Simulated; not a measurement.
A 49-atom cell of H interstitial in hcp Ti, charge 0, off equilibrium (a step of a relaxation). These are PBE, PAW (plane waves to 420 eV) values and carry that method's errors. 4×4×4 shifted k-points, no spin polarisation. The relaxation began from host sites. No random moves were made, so the site's symmetry is held. Other starts of this defect can end lower.

```
49
Lattice="8.816 0.000 0.000 0.000 10.180 0.000 0.000 0.000 9.303" Properties=species:S:1:pos:R:3 pbc="T T T"
Ti     0.000     1.697     1.163
Ti     0.000     3.393     3.489
Ti     1.469     0.848     3.489
Ti     1.469     4.242     1.163
Ti     0.000     1.697     5.814
Ti     0.000     3.393     8.140
Ti     1.469     0.848     8.140
Ti     1.469     4.242     5.814
Ti     0.000     6.787     1.163
Ti     0.000     8.483     3.489
Ti     1.469     5.938     3.489
Ti     1.469     9.331     1.163
Ti     0.000     6.787     5.814
Ti     0.000     8.483     8.140
Ti     1.469     5.938     8.140
Ti     1.469     9.331     5.814
Ti     2.939     1.697     1.163
Ti     2.939     3.393     3.489
Ti     4.408     0.848     3.489
Ti     4.408     4.242     1.163
Ti     2.939     1.697     5.814
Ti     2.939     3.393     8.140
Ti     4.408     0.848     8.140
Ti     4.408     4.242     5.814
Ti     2.939     6.787     1.163
Ti     2.939     8.483     3.489
Ti     4.408     5.938     3.489
Ti     4.408     9.331     1.163
Ti     2.939     6.787     5.814
Ti     2.939     8.483     8.140
Ti     4.408     5.938     8.140
Ti     4.408     9.331     5.814
Ti     5.877     1.697     1.163
Ti     5.877     3.393     3.489
Ti     7.347     0.848     3.489
Ti     7.347     4.242     1.163
Ti     5.877     1.697     5.814
Ti     5.877     3.393     8.140
Ti     7.347     0.848     8.140
Ti     7.347     4.242     5.814
Ti     5.877     6.787     1.163
Ti     5.877     8.483     3.489
Ti     7.347     5.938     3.489
Ti     7.347     9.331     1.163
Ti     5.877     6.787     5.814
Ti     5.877     8.483     8.140
Ti     7.347     5.938     8.140
Ti     7.347     9.331     5.814
H      1.469     0.848     0.619
```

### Question
Which atoms (counted from 1) feel the largest forces, and how much energy is released by the end of this relaxation?

### Answer

```
atom     Fx     Fy     Fz  size (eV/Å)
----  -----  -----  -----  -----------
Ti7    0.00   0.00  -1.17         1.17
Ti12   0.00  -0.75   0.34         0.82
Ti1   -0.64   0.36   0.35         0.82
Ti17   0.64   0.36   0.35         0.82
Ti3    0.00   0.00   0.25         0.25
H49    0.00   0.00   0.15         0.15
```
Relaxation lowers the energy by 0.14 eV.
